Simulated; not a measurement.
System: MgSe (F-43m, No. 216, 2 atoms in the cell; start mp-13031; a measured phase of this formula has another space group). Method: r²SCAN+rVV10 (PAW).

Settings: plane-wave cutoff 560 eV, 10×10×10 k mesh, Fermi–Dirac smearing 0.01 eV, scalar-relativistic PAW data made under PBE.

Cell (relaxed at this level):

```yaml
crystal:
  lattice:
    - [0.00000, 2.96402, 2.96402]
    - [2.96402, 0.00000, 2.96402]
    - [2.96402, 2.96402, 0.00000]
  atoms:
    - { symbol: Mg, position: [0.00000, 0.00000, 0.00000] }
    - { symbol: Se, position: [0.75000, 0.75000, 0.75000] }
```

### Question
Give the computed band gap.

### Answer

- band gap: 3.31 eV (direct)

Spin–orbit coupling is not included.

Computed values are for the static lattice.

Computing time: very roughly 18 core-seconds.

A start named mp-… is a Materials Project structure, which need not be a measured phase.
